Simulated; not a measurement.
The reference is Ta in the bcc (W type) structure (space group Im-3m, No. 229; a = 3.282 Å; relaxed with 0.1 eV smearing). Axes: x, y, z lie along the cube axes.

Calculations: PBEsol, without spin-orbit coupling, earlier PAW set.

A first run, uniaxial strain ε_zz = −1.28 %, gives secant values C11 ≈ 290 GPa and C12 ≈ 170 GPa from its stress. A second run applies biaxial strain −1.20 %, plane normal [001], relaxed out of plane.

What does linear elasticity predict for −ε⊥/ε∥ in the second run, and what does the run give?

Linear elasticity: 2 C12/C11 = 1.17. The run gives 1.21; the difference comes from the rounding of C11 and C12, nonlinear terms at these strains and numerical noise.

Stability against distortions was not tested. All final runs are without spin polarisation.
